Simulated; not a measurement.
Band offset of SrTiO3/SrZrO3 (001) on SrTiO3 by the potential line-up, from a (001) superlattice of 4 unit cells of SrTiO3 and 4 of SrZrO3 (both in the cubic perovskite type), in-plane lattice that of SrTiO3 strained by -2 %; the cell holds Sr8O24Ti4Zr4 (SrZrO3 held in this type, which need not be the stable form; untilted and non-polar, as the cell's symmetry holds it, where a distortion can lie lower). Offsets are the edge of SrZrO3 less that of SrTiO3.

Levels used, each named beside its values: PBE (plane waves to 420 eV, PAW); HSE06 (plane waves to 420 eV, PAW). Geometries and values that name no level are of the first. No spin–orbit coupling; the runs are not spin-polarised; PBE gaps are too small against experiment. Its k-point mesh 6×6×1, Fermi–Dirac width 0.01 eV. HSE06 ran on meshes of its own (5×5×5); its edges and gaps are taken over the mesh and over extra points off it, mostly where PBE has its edges.

```tsv
quantity (eV)	SrTiO3	SrZrO3
valence edge over the bulk's mean potential (HSE06)	5.139	5.566
conduction edge over the same (HSE06)	8.426	10.378
```

In the superlattice the mean electrostatic potential energy in SrZrO3 lies -0.516 eV against that in SrTiO3 (PBE).

### Question
Work out the offsets.

### Answer
Valence: 5.566 − (5.139) + (-0.516) = -0.09 eV. Conduction: 10.378 − (8.426) + (-0.516) = +1.44 eV.
